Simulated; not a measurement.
Take Ta in the bcc (W type) structure (space group Im-3m, No. 229; a = 3.254 Å; relaxed with 0.1 eV smearing) as the base.

Structures relaxed with Kohn–Sham DFT with the LDA functional, run with PAW and 420 eV plane waves, no spin-orbit coupling.

Base:

Simulated powder pattern, Cu Kα1, λ = 1.54056 Å (kinematic, ideal powder, no thermal factors, no anomalous dispersion; the 8 strongest lines at most, above 2 %, up to 2θ = 90°):

| 2θ (°) | I/Imax (%) | hkl |
|---|---|---|
| 39.12 | 100 | (110) |
| 56.51 | 18 | (200) |
| 70.88 | 36 | (211) |
| 84.06 | 12 | (220) |

The change: every lattice vector is stretched by 1.00 %; the atoms relax in the strained cell.

Question: Predict the new powder pattern.

Answer: 
Simulated powder pattern, Cu Kα1, λ = 1.54056 Å (kinematic, ideal powder, no thermal factors, no anomalous dispersion; the 8 strongest lines at most, above 2 %, up to 2θ = 90°):

| 2θ (°) | I/Imax (%) | hkl |
|---|---|---|
| 38.71 | 100 | (110) |
| 55.91 | 18 | (200) |
| 70.07 | 37 | (211) |
| 83.04 | 12 | (220) |

The indices refer to the base's conventional cell; one index is shown for lines that coincide.

Stability against distortions was not tested. The final runs are not spin-polarised.
